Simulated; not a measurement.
A structure of (PbTiO3)4/(KNbO3)4 cubic perovskite (001) superlattice on SrTiO3 (PbTiO3 and KNbO3 held in this type, which need not be the stable form; untilted, as the cell's symmetry holds it, where a distortion can lie lower) off equilibrium:

```yaml
crystal:
  lattice:
    - [3.93647, 0.00000, 0.00000]
    - [0.00000, 3.93647, 0.00000]
    - [0.00000, 0.00000, 32.51088]
  atoms:
    - { symbol: Pb, position: [0.00000, 0.00000, 0.00000] }
    - { symbol: O, position: [0.50000, 0.50000, 0.00000] }
    - { symbol: Ti, position: [0.50000, 0.50000, 0.06132] }
    - { symbol: O, position: [0.50000, 0.00000, 0.06132] }
    - { symbol: O, position: [0.00000, 0.50000, 0.06132] }
    - { symbol: Pb, position: [0.00000, 0.00000, 0.12265] }
    - { symbol: O, position: [0.50000, 0.50000, 0.12265] }
    - { symbol: Ti, position: [0.50000, 0.50000, 0.18397] }
    - { symbol: O, position: [0.50000, 0.00000, 0.18397] }
    - { symbol: O, position: [0.00000, 0.50000, 0.18397] }
    - { symbol: Pb, position: [0.00000, 0.00000, 0.24530] }
    - { symbol: O, position: [0.50000, 0.50000, 0.24530] }
    - { symbol: Ti, position: [0.50000, 0.50000, 0.30662] }
    - { symbol: O, position: [0.50000, 0.00000, 0.30662] }
    - { symbol: O, position: [0.00000, 0.50000, 0.30662] }
    - { symbol: Pb, position: [0.00000, 0.00000, 0.36795] }
    - { symbol: O, position: [0.50000, 0.50000, 0.36795] }
    - { symbol: Ti, position: [0.50000, 0.50000, 0.42927] }
    - { symbol: O, position: [0.50000, 0.00000, 0.42927] }
    - { symbol: O, position: [0.00000, 0.50000, 0.42927] }
    - { symbol: K, position: [0.00000, 0.00000, 0.49177] }
    - { symbol: O, position: [0.50000, 0.50000, 0.49177] }
    - { symbol: Nb, position: [0.50000, 0.50000, 0.55545] }
    - { symbol: O, position: [0.50000, 0.00000, 0.55545] }
    - { symbol: O, position: [0.00000, 0.50000, 0.55545] }
    - { symbol: K, position: [0.00000, 0.00000, 0.61912] }
    - { symbol: O, position: [0.50000, 0.50000, 0.61912] }
    - { symbol: Nb, position: [0.50000, 0.50000, 0.68280] }
    - { symbol: O, position: [0.50000, 0.00000, 0.68280] }
    - { symbol: O, position: [0.00000, 0.50000, 0.68280] }
    - { symbol: K, position: [0.00000, 0.00000, 0.74647] }
    - { symbol: O, position: [0.50000, 0.50000, 0.74647] }
    - { symbol: Nb, position: [0.50000, 0.50000, 0.81015] }
    - { symbol: O, position: [0.50000, 0.00000, 0.81015] }
    - { symbol: O, position: [0.00000, 0.50000, 0.81015] }
    - { symbol: K, position: [0.00000, 0.00000, 0.87382] }
    - { symbol: O, position: [0.50000, 0.50000, 0.87382] }
    - { symbol: Nb, position: [0.50000, 0.50000, 0.93750] }
    - { symbol: O, position: [0.50000, 0.00000, 0.93750] }
    - { symbol: O, position: [0.00000, 0.50000, 0.93750] }
```

Computed with PBE (plane waves to 420 eV, PAW). No spin–orbit coupling; the runs are not spin-polarised. Its k-point mesh 9×9×1, Fermi–Dirac width 0.05 eV.

Task: What forces act on the atoms (eV/Å, in the order given), and what is the pressure?

Result: 
```json
[
 {"atom": "Pb1", "Fx": "0.000", "Fy": "0.000", "Fz": "0.859"},
 {"atom": "O2", "Fx": "0.000", "Fy": "0.000", "Fz": "-0.598"},
 {"atom": "Ti3", "Fx": "0.000", "Fy": "0.000", "Fz": "1.477"},
 {"atom": "O4", "Fx": "0.000", "Fy": "0.000", "Fz": "-0.548"},
 {"atom": "O5", "Fx": "0.000", "Fy": "0.000", "Fz": "-0.548"},
 {"atom": "Pb6", "Fx": "0.000", "Fy": "0.000", "Fz": "0.701"},
 {"atom": "O7", "Fx": "0.000", "Fy": "0.000", "Fz": "-0.989"},
 {"atom": "Ti8", "Fx": "0.000", "Fy": "0.000", "Fz": "1.197"},
 {"atom": "O9", "Fx": "0.000", "Fy": "0.000", "Fz": "-0.444"},
 {"atom": "O10", "Fx": "0.000", "Fy": "0.000", "Fz": "-0.444"},
 {"atom": "Pb11", "Fx": "0.000", "Fy": "0.000", "Fz": "0.669"},
 {"atom": "O12", "Fx": "0.000", "Fy": "0.000", "Fz": "-0.980"},
 {"atom": "Ti13", "Fx": "0.000", "Fy": "0.000", "Fz": "1.183"},
 {"atom": "O14", "Fx": "0.000", "Fy": "0.000", "Fz": "-0.449"},
 {"atom": "O15", "Fx": "0.000", "Fy": "0.000", "Fz": "-0.449"},
 {"atom": "Pb16", "Fx": "0.000", "Fy": "0.000", "Fz": "0.787"},
 {"atom": "O17", "Fx": "0.000", "Fy": "0.000", "Fz": "-0.903"},
 {"atom": "Ti18", "Fx": "0.000", "Fy": "0.000", "Fz": "1.469"},
 {"atom": "O19", "Fx": "0.000", "Fy": "0.000", "Fz": "-0.546"},
 {"atom": "O20", "Fx": "0.000", "Fy": "0.000", "Fz": "-0.546"},
 {"atom": "K21", "Fx": "0.000", "Fy": "0.000", "Fz": "-0.198"},
 {"atom": "O22", "Fx": "0.000", "Fy": "0.000", "Fz": "1.032"},
 {"atom": "Nb23", "Fx": "0.000", "Fy": "0.000", "Fz": "-1.624"},
 {"atom": "O24", "Fx": "0.000", "Fy": "0.000", "Fz": "0.281"},
 {"atom": "O25", "Fx": "0.000", "Fy": "0.000", "Fz": "0.281"},
 {"atom": "K26", "Fx": "0.000", "Fy": "0.000", "Fz": "-0.169"},
 {"atom": "O27", "Fx": "0.000", "Fy": "0.000", "Fz": "1.071"},
 {"atom": "Nb28", "Fx": "0.000", "Fy": "0.000", "Fz": "-1.392"},
 {"atom": "O29", "Fx": "0.000", "Fy": "0.000", "Fz": "0.260"},
 {"atom": "O30", "Fx": "0.000", "Fy": "0.000", "Fz": "0.260"},
 {"atom": "K31", "Fx": "0.000", "Fy": "0.000", "Fz": "-0.178"},
 {"atom": "O32", "Fx": "0.000", "Fy": "0.000", "Fz": "1.047"},
 {"atom": "Nb33", "Fx": "0.000", "Fy": "0.000", "Fz": "-1.511"},
 {"atom": "O34", "Fx": "0.000", "Fy": "0.000", "Fz": "0.298"},
 {"atom": "O35", "Fx": "0.000", "Fy": "0.000", "Fz": "0.298"},
 {"atom": "K36", "Fx": "0.000", "Fy": "0.000", "Fz": "-0.290"},
 {"atom": "O37", "Fx": "0.000", "Fy": "0.000", "Fz": "1.127"},
 {"atom": "Nb38", "Fx": "0.000", "Fy": "0.000", "Fz": "-2.364"},
 {"atom": "O39", "Fx": "0.000", "Fy": "0.000", "Fz": "0.438"},
 {"atom": "O40", "Fx": "0.000", "Fy": "0.000", "Fz": "0.438"}
]
```

Pressure: 3.37 GPa.
